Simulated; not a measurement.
Levels about the gap of amorphous silicon nitride (Si30N40) (70 atoms in a cell of 851 Å³, 2.74 g/cm³; zone centre alone, so wide bands show as single levels with stretches between that a denser mesh fills), at the geometry that PBE relaxed, where it gives -5.6 GPa on a denser mesh. The participation number counts the atoms over which a state spreads; weights are charges in smoothed Voronoi cells. The levels come from a single point, so bond lengths are those of that geometry. Method of the levels: PBE, scalar-relativistic without spin-orbit coupling. Sampling: the zone centre alone; Fermi-Dirac width 0.02 eV; no spin polarisation. At PBE the levels at both edges of the gap are localised (band-tail or defect states), and the nearest spread-out levels lie 3.1 eV apart at the zone centre.

Preparation: random packing, a CHGNet melt and quench, and a DFT relaxation. N atoms were pushed apart under 1.9 Å during the dynamics, to hinder bonds among them. The hot cell started wider than the set density and was brought back towards it in steps. It is the lowest in DFT energy of 2 quenches. It is a model cell: composition and starting density were chosen by hand, and all elements were melted together. No dispersion term was used. A short ab initio anneal came between quench and relaxation. Its density started from a set value of 2.74 and ended at 2.74 g/cm³. The simulated quench (nominally 150 K/ps over its main leg) is rapid and tends to freeze in more defects than a deposited or slowly cooled glass has. One small periodic cell is one sample of the glass; other quenches scatter about these values. The volume was held where the preparation left it and the shape relaxed, at a PBE pressure of -5.6 GPa (tension). Stress components on the final sampling reach 5.7 GPa.

| E - E(highest filled), eV | filling | participation number | largest on | weight N | weight Si |
|---|---|---|---|---|---|
| -0.61 | filled | 19.2 | N, 3 neighbours | 0.90 | 0.10 |
| -0.45 | filled | 15.0 | N, 3 neighbours | 0.90 | 0.10 |
| -0.41 | filled | 9.6 | N, 3 neighbours | 0.89 | 0.11 |
| -0.26 | filled | 9.1 | N, 3 neighbours | 0.89 | 0.11 |
| -0.18 | filled | 16.1 | N, 3 neighbours | 0.90 | 0.10 |
| -0.14 | filled | 8.7 | N, 3 neighbours | 0.89 | 0.11 |
| 0.00 | filled | 11.6 | N, 3 neighbours | 0.90 | 0.10 |
| 0.71 | empty | 4.0 | Si, 3 neighbours | 0.44 | 0.56 |
| 2.91 | empty | 35.0 | Si, 4 neighbours | 0.50 | 0.50 |
| 3.40 | empty | 17.5 | Si, 4 neighbours | 0.44 | 0.56 |
| 3.59 | empty | 30.2 | Si, 4 neighbours | 0.46 | 0.54 |
| 3.86 | empty | 37.1 | Si, 4 neighbours | 0.43 | 0.57 |
| 3.91 | empty | 40.0 | Si, 4 neighbours | 0.46 | 0.54 |
| 4.02 | empty | 27.8 | Si, 5 neighbours | 0.44 | 0.56 |

Most localised among these is the empty level at +0.71 eV, on a Si atom, which has 3 neighbours (N 1.73 Å, N 1.75 Å, N 1.77 Å).
